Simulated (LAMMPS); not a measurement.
Symmetric tilt boundaries about [001] in Ni (fcc) at 0 K, each the lowest of many starting structures.

Model: classical force field (static), pair style eam, the elements' _u3.eam files (universal-3 set of Foiles, Baskes and Daw); code LAMMPS.

| rotation (°) | energy | Σ | excess volume | plane |
|---|---|---|---|---|
| 7.63 | 0.826 J/m² | 113 | 0.12 Å | (15 1 0) |
| 8.17 | 0.859 J/m² | 197 | 0.13 Å | (14 1 0) |
| 8.8 | 0.894 J/m² | 85 | 0.13 Å | (13 1 0) |
| 11.4 | 1.02 J/m² | 101 | 0.17 Å | (10 1 0) |
| 14.3 | 1.12 J/m² | 65 | 0.20 Å | (810) |
| 16.3 | 1.18 J/m² | 25 | 0.22 Å | (710) |
| 18.9 | 1.24 J/m² | 37 | 0.25 Å | (610) |
| 20.6 | 1.28 J/m² | 125 | 0.26 Å | (11 2 0) |
| 22.6 | 1.30 J/m² | 13 | 0.28 Å | (510) |
| 28.1 | 1.35 J/m² | 17 | 0.33 Å | (410) |
| 30.5 | 1.39 J/m² | 65 | 0.35 Å | (11 3 0) |
| 31.9 | 1.39 J/m² | 53 | 0.36 Å | (720) |
| 33.4 | 1.39 J/m² | 109 | 0.37 Å | (10 3 0) |
| 36.9 | 1.33 J/m² | 5 | 0.38 Å | (310) |
| 40 | 1.42 J/m² | 137 | 0.40 Å | (11 4 0) |
| 41.1 | 1.43 J/m² | 73 | 0.40 Å | (830) |
| 43.6 | 1.45 J/m² | 29 | 0.41 Å | (520) |
| 46.4 | 1.45 J/m² | 29 | 0.41 Å | (730) |
| 53.1 | 1.37 J/m² | 5 | 0.41 Å | (210) |
| 57.2 | 1.36 J/m² | 157 | 0.37 Å | (11 6 0) |
| 58.1 | 1.35 J/m² | 53 | 0.36 Å | (950) |
| 59.5 | 1.33 J/m² | 65 | 0.35 Å | (740) |
| 60.5 | 1.31 J/m² | 193 | 0.34 Å | (12 7 0) |
| 61.9 | 1.27 J/m² | 17 | 0.33 Å | (530) |
| 64 | 1.25 J/m² | 89 | 0.32 Å | (850) |
| 67.4 | 1.16 J/m² | 13 | 0.30 Å | (320) |

Caution (rows 7.63; 8.17; 8.8): the lowest energy was reached by under three starts, so a lower structure may have been missed.
